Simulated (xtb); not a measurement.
xtb 6.7.1, GFN2-xTB: Al2(mu-NH2)2(Cl)4 ([NH2][Al]([Cl])[Cl].[NH2][Al]([Cl])[Cl]), 12 atoms. The geometry is a generated start, not checked to be a minimum at this level.

```json
{
 "run_flags": "--grad",
 "method": "GFN2-xTB",
 "--acc": "1 (default)",
 "--etemp (K)": "300 (default)",
 "basis_functions": "72",
 "valence_electrons": "48"
}
```

```xyz
12

Al     1.4011    -0.0437    -0.0991
Al    -1.4011     0.0374    -0.0885
N      0.0410     1.3818     0.0754
H      0.0652     2.1026    -0.6440
H      0.0491     1.8807     0.9638
Cl     2.5513    -0.0584     1.5734
Cl     2.0382    -0.0858    -2.0208
N     -0.0388    -1.3795     0.1208
H     -0.0568    -2.1574    -0.5376
H     -0.0516    -1.8040     1.0486
Cl    -2.5203     0.0891     1.6057
Cl    -2.0773     0.0371    -1.9977
```

One run each on 1 thread. Values of broydamp tried: 0.02, 0.05, 0.1, 0.2, 0.4 (default), 0.6, 0.8, 1.

How does the count of SCC iterations change with broydamp, and where is it least?

Fewest SCC iterations, within one of each other: 0.6 with 15, 0.8 with 16, 1 with 16. The count rises to 30 at 0.02. All converge to one solution.

| broydamp | SCC iterations | end |
|---|---|---|
| 0.02 | 30 | same solution |
| 0.05 | 26 | same solution |
| 0.1 | 22 | same solution |
| 0.2 | 20 | same solution |
| 0.4 (default) | 17 | same solution |
| 0.6 | 15 | same solution |
| 0.8 | 16 | same solution |
| 1 | 16 | same solution |
